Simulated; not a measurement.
Results of r²SCAN+rVV10 (PAW) for SrSnO3 (I4/mcm, No. 140, 10 atoms in the cell; start mp-12867; a measured phase of this formula has another space group).

Run with plane-wave cutoff 500 eV, 10×10×10 k mesh, Fermi–Dirac smearing 0.05 eV, scalar-relativistic PAW data made under PBE.

Cell (relaxed at this level):

```
SnSrO3
1.0
   -2.82818     2.82818     4.10432
    2.82818    -2.82818     4.10432
    2.82818     2.82818    -4.10432
Sr Sn O
2 2 6
Direct
  0.75000   0.25000   0.50000
  0.25000   0.75000   0.50000
  0.00000   0.00000   0.00000
  0.50000   0.50000   0.00000
  0.30283   0.80283   0.10566
  0.69717   0.19717   0.89434
  0.80283   0.69717   0.50000
  0.19717   0.30283   0.50000
  0.25000   0.25000   0.00000
  0.75000   0.75000   0.00000
```

**Question.** Estimate the band gap that the calculation returns.

**Answer.** 
- band gap = 2.64 eV (on the SCF k mesh)

Note: the relaxation could not lower the start's symmetry, so the cell can be a saddle point above a distorted one.

Spin–orbit coupling is not included.

Static lattice: no zero-point or thermal effects.

Computing time: around 8 core-minutes (rough).

A start named mp-… is a Materials Project structure, which need not be a measured phase.
